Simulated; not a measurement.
**Mo: response to strain**

The parent structure is Mo in the bcc (W type) structure (space group Im-3m, No. 229; relaxed with 0.1 eV smearing).

```xyz
1
Lattice="-1.5806 1.5806 1.5806 1.5806 -1.5806 1.5806 1.5806 1.5806 -1.5806" Properties=species:S:1:pos:R:3 pbc="T T T"
Mo     0.0000     0.0000     0.0000
```

Cartesian axes are those of the cell as printed.

Strains are applied to the cell and any free atomic positions relax.

Calculations: PBE, no spin-orbit coupling.

Candidates:
(a) uniaxial strain ε_xx = −0.72 %
(b) isotropic strain −2.32 %
(c) strain tensor (xx, yy, zz, yz, xz, xy) = (+0.34, −0.62, +0.03, −1.55, −0.30, +0.49) %

Notes on the quantities. energy relative to the base: free energy F.

Question: Order them by energy relative to the base, lowest first.

Answer: (a) uniaxial strain ε_xx = −0.72 % (+1.2 meV/atom), (c) strain tensor (xx, yy, zz, yz, xz, xy) = (+0.34, −0.62, +0.03, −1.55, −0.30, +0.49) % (+6.1 meV/atom), (b) isotropic strain −2.32 % (+67 meV/atom)

No phonon test of stability was made. The final runs are not spin-polarised.
